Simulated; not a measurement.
Consider NaCl in the rock salt structure (space group Fm-3m, No. 225; a = 5.6955 Å). Axes: x, y, z lie along the cube axes.

One thing is altered: the cell is compressed by 2.50 % along z with no lateral relaxation; the atoms relax in the strained cell.

Level of theory: PBE (PAW; 420 eV plane waves; no SOC).

Q: Give the band edges at the high-symmetry points of the new zone, measured from its valence-band maximum.

A: 
```tsv
point	valence edge (eV)	conduction edge (eV)
Γ	0.00	5.09
X	-0.54	7.50
P	-0.80	8.83
N	-0.25	7.24
M	-0.63	7.50
S	-0.54	8.12
S₀	-0.54	8.12
R	-0.73	8.73
G	-0.73	8.73
```

The gap is 5.09 eV, direct at Γ.

No phonon test of stability was made. k-point labels follow each cell's own Brillouin zone.
